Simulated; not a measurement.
**K2Se, response to strain**

Take K$_{2}$Se in the anti-fluorite structure (space group Fm-3m, No. 225; a = 7.6097 Å) as the base. Axes: x, y, z lie along the cube axes.

Strains are applied to the cell and any free atomic positions relax; under biaxial strain the out-of-plane vector relaxes too.

Method: PBEsol (plane waves to 420 eV, PAW, spin-orbit coupling left out).

| biaxial strain, plane normal [111], relaxed out of plane (%) | out-of-plane strain (%) |
|---|---|
| -2.5 | 2.26 |
| -2.08 | 1.87 |
| -1.67 | ? |
| -1.25 | 1.13 |
| -0.83 | 0.73 |
| -0.42 | 0.39 |
| 0 | 0.00 |

**Question.** Fit ε⊥ = −νε + γε² (strains in %) to the rows shown and predict the withheld row.

**Answer.** Least squares on the printed values gives ν = 0.89 (the biaxial Poisson response) and γ = 0.004 (largest residual 0.01 %); this predicts 1.50 %, and the run gives 1.51 %, in agreement.

Stability against distortions was not tested.

The program is a first-principles code.
